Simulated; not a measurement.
A periodic model of amorphous Zr20O41Li2:

```
Li2Zr20O41
1.0
    9.10417    -0.28520    -0.09225
   -0.28520     9.55034    -0.01051
   -0.09225    -0.01051     9.15636
Zr O Li
20 41 2
Direct
  0.04698   0.46410   0.17695
  0.32983   0.32283   0.92071
  0.37973   0.55203   0.38881
  0.07447   0.03619   0.70952
  0.17420   0.14081   0.36305
  0.02384   0.71471   0.48655
  0.95229   0.41361   0.77545
  0.57358   0.11102   0.18430
  0.47871   0.23407   0.51997
  0.88409   0.74375   0.87337
  0.68119   0.85045   0.58653
  0.63844   0.49158   0.04438
  0.51521   0.82808   0.95472
  0.98966   0.13930   0.03705
  0.66091   0.11540   0.82515
  0.76113   0.44939   0.41633
  0.13083   0.80939   0.14626
  0.34902   0.89011   0.54395
  0.25900   0.64944   0.78280
  0.70339   0.76969   0.26856
  0.14090   0.02986   0.16744
  0.01309   0.62281   0.72356
  0.76867   0.51827   0.85361
  0.93709   0.77516   0.26650
  0.01386   0.24911   0.24736
  0.30323   0.33809   0.41316
  0.57590   0.03800   0.61503
  0.88824   0.14662   0.79904
  0.73931   0.94564   0.39643
  0.02016   0.64103   0.02367
  0.83118   0.35517   0.59834
  0.54896   0.89306   0.17093
  0.70261   0.89029   0.82163
  0.52337   0.26935   0.75052
  0.29450   0.77065   0.97786
  0.17987   0.87009   0.39288
  0.99935   0.91280   0.95099
  0.96626   0.34843   0.98382
  0.55575   0.57532   0.24087
  0.21568   0.62492   0.24776
  0.19350   0.43610   0.78278
  0.17227   0.15768   0.87646
  0.76527   0.10561   0.06341
  0.65431   0.24197   0.36390
  0.18493   0.85337   0.69473
  0.50635   0.76531   0.44279
  0.54686   0.45358   0.51937
  0.99134   0.51657   0.40489
  0.25643   0.64438   0.54802
  0.45431   0.53075   0.89887
  0.53151   0.29479   0.06122
  0.45582   0.77565   0.72704
  0.80707   0.46202   0.19172
  0.28513   0.09683   0.58808
  0.76969   0.66711   0.47446
  0.49226   0.03828   0.95102
  0.23718   0.37522   0.09710
  0.90600   0.85032   0.64700
  0.40621   0.08753   0.34181
  0.01632   0.10771   0.51283
  0.70378   0.71700   0.03494
  0.83161   0.13169   0.42996
  0.58924   0.46932   0.72707
```

Methods: PBE, scalar-relativistic without spin-orbit coupling; r2SCAN, scalar-relativistic without spin-orbit coupling; HSE06, scalar-relativistic without spin-orbit coupling. Neutral PBE cell, which sets geometry, pressure and energy: sampling: a 2×2×2 Γ-centred mesh; Fermi-Dirac width 0.02 eV; no spin polarisation. Exact exchange is cut at the faces of this 9 Å cell, which leaves hybrid gaps a finite-size error.

Preparation: random packing, a CHGNet melt and quench, and a DFT relaxation. O atoms were pushed apart during the dynamics, to hinder bonds among them. The hot cell started wider than the set density and was brought back towards it in steps. It is the lowest in DFT energy of 2 quenches. It is a model cell: composition and starting density were chosen by hand, and all elements were melted together. No dispersion term was used. Cooling ran many orders faster than in experiment, which tends to leave more defects and strain. One small periodic cell is one sample of the glass; other quenches scatter about these values. The volume was held where the preparation left it and the shape relaxed.

Question: Give the pressure and the spacing of the highest filled and lowest empty levels.

Answer: 
```yaml
Pressure on a 2×2×2 Γ-centred mesh: -4.02 GPa
Largest force and stress component on that mesh (the relaxation ran on the zone centre alone): 0.09 eV/Å and 4.0 GPa
Level gap on a 2×2×2 Γ-centred mesh (PBE): 3.44 eV
Level gap at the zone centre (PBE): 3.45 eV
Level gap at the zone centre (r2SCAN): 3.87 eV
Level gap at the zone centre (HSE06): 4.92 eV
Distance between the nearest levels spread over more than a fifth of the atoms or a third of the atoms of their main element (six at least) (PBE, zone centre): 3.61 eV
```

Question: At PBE and the zone centre, how localised are the states just below and above the Fermi level (participation number: the atoms over which a state spreads)?

Answer: The highest filled state is spread over 8.3 atoms' worth, largest on O57, with weights by element (charge in smoothed Voronoi cells) O 0.95, Zr 0.05, Li 0.00. The lowest empty state is spread over 15.8 atoms' worth, largest on Zr11, with weights by element (charge in smoothed Voronoi cells) Zr 0.63, O 0.36, Li 0.02.

At PBE the levels at the filled edge of the gap are localised (band-tail or defect states).

Bonds are counted up to Zr-Zr 3.41 Å, Zr-O 2.78 Å, Zr-Li 3.14 Å, O-O 1.58 Å, O-Li 2.33 Å, Li-Li 2.86 Å. Two cations that share two anions don't count as bonded, nor two that share one unless they lie closer than Zr-Zr 3.32 Å, Zr-Li 3.05 Å, Li-Li 2.78 Å.

Added carriers, by PBE, scalar-relativistic without spin-orbit coupling on the zone centre alone. Charged cells keep the cell fixed and stand in a uniform background, with no image correction, at a width of 0.01 eV; where the count is odd the moment is locked at 1 μB, unless the neutral cell bore moments. Each starts from the undistorted neutral geometry alone. PBE's self-interaction favours spread-out carriers, so it can miss traps that a hybrid finds.

Question: What happens at PBE when the cell takes an extra electron and the atoms relax?

Answer: Relaxation lowers the charged cell by 0.28 eV. The largest moves are O23 0.15 Å, O33 0.12 Å, Zr11 0.11 Å, Zr10 0.10 Å. The level that holds the added charge spreads over 6.5 atoms' worth, most on Zr10 (weight 0.27): a partly localised carrier. No bond crosses its cut-off with a change of over 0.15 Å (metal-metal contacts aside). Made neutral again at that geometry, the cell lies +0.52 eV from the neutral start.

Question: What happens at PBE when the cell takes a hole and the atoms relax?

Answer: Relaxation lowers the charged cell by 0.26 eV. The largest moves are O38 0.23 Å, Zr2 0.21 Å, O57 0.20 Å, O23 0.20 Å. The level that was emptied spreads over 3.1 atoms' worth, most on O57 (weight 0.49): a localised (trapped) carrier, which neighbours of that atom can share. No bond crosses its cut-off with a change of over 0.15 Å (metal-metal contacts aside). Made neutral again at that geometry, the cell lies +0.94 eV from the neutral start.
